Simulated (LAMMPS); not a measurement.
Disordered SiO2 (melted quartz, not the crystal) at 1680 K and zero pressure, started from the melt, with several potentials, in cells of their own sizes.

Potentials compared:
- SiO.1990.vashishta: classical MD, pair style vashishta, file SiO.1990.vashishta (LAMMPS); P. Vashishta, R. K. Kalia, J. P. Rino, and I. Ebbsjo, Phys. Rev. B 41, 12197 (1990).
- SiO.1994.vashishta: classical MD, pair style vashishta, file SiO.1994.vashishta (LAMMPS); Nakano, Kalia, and Vashishta, J. Non-Crystal. Solids, v. 171, p. 157 (1994)
- ionic pair potential bks1990: classical MD, Buckingham potential of van Beest, Kramer and van Santen, Phys. Rev. Lett. 64, 1955 (1990), used with rigid ions (no shells), PPPM sums, short-range terms cut at 10 Å, modified for these runs by an r^-4 repulsive force inside the short-range force's maximum (LAMMPS)

```tsv
potential	state	volume	first peak of g(r), O-Si	coordination number of O by Si	mean phonon frequency	rough cost (ms per atom and simulated ps)
ionic pair potential bks1990	viscous melt or glass; no diffusion seen in 42 ps	12.17 ± 0.07 Å³/atom	1.61 Å, height 11.8	2.03 (counted to 2.18 Å)	18.1 THz	10 to 30
SiO.1990.vashishta	viscous melt or glass; no diffusion seen in 60 ps	13.75 ± 0.01 Å³/atom	1.61 Å, height 14.0	1.98 (counted to 2.26 Å)	19.0 THz	10 to 30
SiO.1994.vashishta	viscous melt or glass; no diffusion seen in 60 ps	19.22 ± 0.03 Å³/atom	1.61 Å, height 17.9	1.94 (counted to 2.54 Å)	18.0 THz	3 to 10
```

Costs are rough: whole-run CPU time with set-up and analysis, from shared machines, in bands a factor of about three wide.

Caution (rows SiO.1990.vashishta; SiO.1994.vashishta): enthalpy drifts during the constant-pressure average: a transition or slow ageing; fluctuation values are void.

States go by the mean squared displacement: a species diffuses where it passes 1.5 Å², still rises and gives D over 1e-6 cm²/s; a crystal has left its structure where atoms lie 0.35 Å off their sites on average or a cubic box changes its shape by 3 %, or the axial ratios of another lie 8 % off the starting cell's, which the potential's own relaxation can also do.

Without diffusion the networks can't equilibrate in these runs, so volumes and coordination numbers also depend on how each melt was made and cooled, and their differences aren't due to the potentials alone.

The ± values are statistical; neither this dependence nor the model's systematic error is in them.
